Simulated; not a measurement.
WSe₂ (P-6m2, No. 187, 9 atoms in the cell; start mp-1025572; a measured phase of this formula has another space group): properties by level of theory

```json
[
 {"level (code)": "LDA", "lattice constant a (Å)": "3.249", "lattice parameter c (Å)": "28.515", "cohesive energy (eV/atom)": "6.34", "band gap (eV)": "1.07"},
 {"level (code)": "PBEsol", "lattice constant a (Å)": "3.271", "lattice parameter c (Å)": "29.182", "cohesive energy (eV/atom)": "5.65", "band gap (eV)": "1.23"},
 {"level (code)": "r²SCAN", "lattice constant a (Å)": "3.315", "lattice parameter c (Å)": "29.802", "cohesive energy (eV/atom)": "4.95", "band gap (eV)": "1.51"},
 {"level (code)": "r²SCAN+rVV10", "lattice constant a (Å)": "3.299", "lattice parameter c (Å)": "20.339", "cohesive energy (eV/atom)": "5.21", "band gap (eV)": "1.21"}
]
```

Computed values are for a static lattice. Levels without +SOC have no spin–orbit coupling; where heavier elements are present it shifts gaps, mostly down, and can invert bands. The crystal itself was run without spin with LDA, PBEsol, r²SCAN, r²SCAN+rVV10; a magnetic state was not tried in these runs. Each level is taken at its own relaxed cell. The cell holds three WSe₂ layers. With LDA, PBEsol and r²SCAN a vacuum gap stays open between one stack of three and the next, so their c mostly reflects the leftover vacuum and is no equilibrium layer spacing. With r²SCAN+rVV10 the gap closed and the layers form a bulk stack, so its c, cohesive energy and band gap belong to a different structure from the other rows and the differences are not due to the functional alone. Cutoffs differ between the levels. The program's density-functional and Hartree–Fock values are scalar-relativistic unless marked +SOC, with PAW data made under PBE.

Caveats: the relaxation could not lower the start's symmetry, so the cell can be a saddle point above a distorted one (LDA, PBEsol, r²SCAN, r²SCAN+rVV10). The program's density-functional and Hartree–Fock values are scalar-relativistic unless marked +SOC, with PAW data made under PBE.

Free atoms are spin-polarised, in the lowest state found; at levels without +SOC their spin–orbit coupling is left out.

The computed numbers hold no vibrational or temperature effects.

A start named mp-… is a Materials Project structure, which need not be a measured phase.

The program is a code for electronic structure.
